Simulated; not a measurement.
The reference is CdGeAs$_{2}$ in the chalcopyrite structure (space group I-42d, No. 122; a = 5.874 Å, c = 11.226 Å). Axes: x, y, z lie along a, b, c of the conventional cell.

All numbers come from LDA (PAW; 420 eV plane waves; no SOC).

Perturbation: the cell is stretched by 2.25 % along z with no lateral relaxation, atoms relaxed at fixed cell.

Q: Predict the stress tensor and what it implies for the stiffness.

A: Stress of the strained cell less that of the base (GPa, compression positive):
```
  -1.09    0.00    0.00
   0.00   -1.09    0.00
   0.00    0.00   -1.90
```

Then −Δσ_ii/ε with ε = 0.0225 gives secant stiffness values (nonlinear terms included at this strain): C33 ≈ 84 GPa, C13 ≈ 49 GPa and C23 ≈ 49 GPa.

Stability against distortions was not tested.
